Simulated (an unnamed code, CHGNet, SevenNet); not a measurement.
# Ta₂N (P-31m, No. 162; structure not from a measured cell): properties by level of theory

| level (code) | equilibrium lattice constant a (Å) | lattice parameter c (Å) |
|---|---|---|
| CHGNet-r²SCAN (CHGNet) | 5.263 | 5.010 |
| SevenNet-0 (SevenNet) | 5.319 | 4.959 |
| PBEsol (unnamed code) | 5.264 | … |
| r²SCAN+rVV10 (unnamed code) | 5.279 | 4.920 |

Task: Some entries are withheld; supply them.

Result: 
- PBEsol (unnamed code), lattice parameter c (Å): 4.912

Caveats: the relaxation could not lower the start's symmetry, so the cell can be a saddle point above a distorted one (CHGNet-r²SCAN, SevenNet-0, PBEsol, r²SCAN+rVV10). The unnamed code's density-functional and Hartree–Fock values are scalar-relativistic unless marked +SOC, with PAW data made under PBE.

Static lattice: no zero-point or thermal effects.
